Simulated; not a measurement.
Start of a relaxation of fcc Ir (0 0 1) on zinc-blende ZnSe (0 0 1) (film strained to the substrate, started from cuts of the bulks and a machine-learned relaxation; slabs Se6Zn5 and Ir12, which can lie off the formulas), prepared with a machine-learned potential:

```yaml
crystal:
  lattice:
    - [4.05491, 0.00000, 0.02951]
    - [0.00000, 4.05491, 0.02449]
    - [-1.13860, -0.83841, 27.23435]
  atoms:
    - { symbol: Se, position: [0.06923, 0.55770, 0.13330] }
    - { symbol: Se, position: [0.63955, 0.05823, 0.03092] }
    - { symbol: Se, position: [0.11502, 0.58517, 0.34689] }
    - { symbol: Se, position: [0.59025, 0.06774, 0.23998] }
    - { symbol: Se, position: [0.17567, 0.61522, 0.55999] }
    - { symbol: Se, position: [0.64643, 0.11236, 0.45426] }
    - { symbol: Zn, position: [0.07914, 0.06334, 0.18744] }
    - { symbol: Zn, position: [0.55294, 0.56078, 0.08033] }
    - { symbol: Zn, position: [0.13132, 0.09434, 0.39901] }
    - { symbol: Zn, position: [0.60196, 0.57557, 0.29326] }
    - { symbol: Zn, position: [0.66800, 0.62437, 0.50635] }
    - { symbol: Ir, position: [0.29611, 0.76990, 0.69325] }
    - { symbol: Ir, position: [0.82406, 0.24902, 0.69079] }
    - { symbol: Ir, position: [0.77447, 0.74400, 0.62633] }
    - { symbol: Ir, position: [0.30735, 0.24308, 0.62686] }
    - { symbol: Ir, position: [0.33541, 0.80460, 0.82503] }
    - { symbol: Ir, position: [0.84279, 0.25123, 0.82457] }
    - { symbol: Ir, position: [0.81577, 0.74253, 0.75902] }
    - { symbol: Ir, position: [0.32889, 0.28805, 0.75898] }
    - { symbol: Ir, position: [0.36322, 0.82380, 0.95599] }
    - { symbol: Ir, position: [0.87652, 0.27461, 0.95545] }
    - { symbol: Ir, position: [0.85002, 0.76287, 0.89143] }
    - { symbol: Ir, position: [0.35948, 0.31419, 0.89139] }
```

The numbers are results of PBE (plane waves to 420 eV, PAW), not measurements. No spin–orbit coupling; the runs are not spin-polarised. Its k-point mesh 8×8×1, Fermi–Dirac width 0.05 eV.

Held fixed: cell quantities a, b, gamma; free forces relaxed under 0.04 eV/Å.

### Question
What does it relax into, and how much energy is released?

### Answer
The energy falls by 0.686 eV, and the end has space group P1.

```yaml
crystal:
  lattice:
    - [4.05497, 0.00003, 0.01797]
    - [0.00015, 4.05498, -0.00177]
    - [-1.21596, -1.01465, 27.20555]
  atoms:
    - { symbol: Se, position: [0.11019, 0.57694, 0.13819] }
    - { symbol: Se, position: [0.61596, 0.04550, 0.03249] }
    - { symbol: Se, position: [0.17135, 0.63018, 0.34923] }
    - { symbol: Se, position: [0.64293, 0.10245, 0.24383] }
    - { symbol: Se, position: [0.22981, 0.68546, 0.56148] }
    - { symbol: Se, position: [0.69962, 0.15758, 0.45483] }
    - { symbol: Zn, position: [0.12871, 0.09035, 0.19040] }
    - { symbol: Zn, position: [0.59113, 0.55373, 0.08436] }
    - { symbol: Zn, position: [0.18418, 0.14261, 0.40105] }
    - { symbol: Zn, position: [0.65612, 0.61534, 0.29574] }
    - { symbol: Zn, position: [0.71467, 0.67055, 0.50593] }
    - { symbol: Ir, position: [0.26362, 0.71749, 0.68608] }
    - { symbol: Ir, position: [0.76346, 0.21603, 0.68757] }
    - { symbol: Ir, position: [0.74573, 0.70023, 0.62048] }
    - { symbol: Ir, position: [0.24585, 0.19963, 0.61811] }
    - { symbol: Ir, position: [0.29406, 0.74979, 0.82422] }
    - { symbol: Ir, position: [0.80770, 0.25381, 0.82415] }
    - { symbol: Ir, position: [0.78027, 0.73484, 0.75484] }
    - { symbol: Ir, position: [0.28367, 0.23306, 0.75506] }
    - { symbol: Ir, position: [0.32829, 0.78231, 0.95837] }
    - { symbol: Ir, position: [0.84686, 0.28847, 0.95815] }
    - { symbol: Ir, position: [0.81413, 0.76502, 0.89318] }
    - { symbol: Ir, position: [0.32529, 0.27135, 0.89308] }
```
